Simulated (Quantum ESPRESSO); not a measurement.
Troubleshooting Quantum ESPRESSO: a failed run on Mg₆AlSi (Amm2, 8 atoms in the cell). The aim is a self-consistent single point with DFT, PBEsol, plane waves, GBRV 1.5 ultrasoft (PBESOL) pseudopotentials.

Cell that was meant: a = 5.1538 Å, b = 6.1892 Å, c = 6.1892 Å, α = 61.37°, β = 90.00°, γ = 90.00°.

Part of the input:

```fortran
    ecutwfc = 40
    ecutrho = 200
    occupations = 'smearing'
    smearing = 'marzari'
    degauss = 0.0147
/
&ELECTRONS
```

Output (repeated stretches shortened):

```
 %%%%%%%%%%%%%%%%%%%%%%%%%%%%%%%%%%%%%%%%%%%%%%%%%%%%%%%%%%%%%%%%%%%%%%%%%%%%%%
     Error in routine  set_occupations (1):
      smearing marzari unknown
 %%%%%%%%%%%%%%%%%%%%%%%%%%%%%%%%%%%%%%%%%%%%%%%%%%%%%%%%%%%%%%%%%%%%%%%%%%%%%%

     stopping ...
```

From the messages shown, name the fault and mend the input.

The fault is a value that the program does not know. The key takes a closed list of words, and names differ between codes. To fix it, use one of the words that the key accepts: 'mv' for Marzari–Vanderbilt (cold) smearing, which the name typed points to, or 'mp' for Methfessel–Paxton, a different scheme, which the sound input below uses. The program stopped before any SCF iteration.

An input that runs soundly differs in these lines (not the only fix; some lines may just follow from the change or write a value another way):
```diff
-    smearing = 'marzari'
+    smearing = 'mp'
```

With that input, the run converged in 10 iterations: free energy E − TS -10434.0135 eV; Fermi level (on the code's own zero) 5.76 eV; pressure -3.30 GPa; largest force (vector length) 0.047 eV/Å (DFT, PBEsol, plane waves, GBRV 1.5 ultrasoft (PBESOL) pseudopotentials).

On the sound input: the starting cell comes from a database of computed structures (which also holds hypothetical and non-ambient phases and stackings), without a prior relaxation at this level. Its lattice was rescaled by a random factor within 2.5 % of one. With a pressure of about -3 GPa the cell is away from its equilibrium volume at this level.
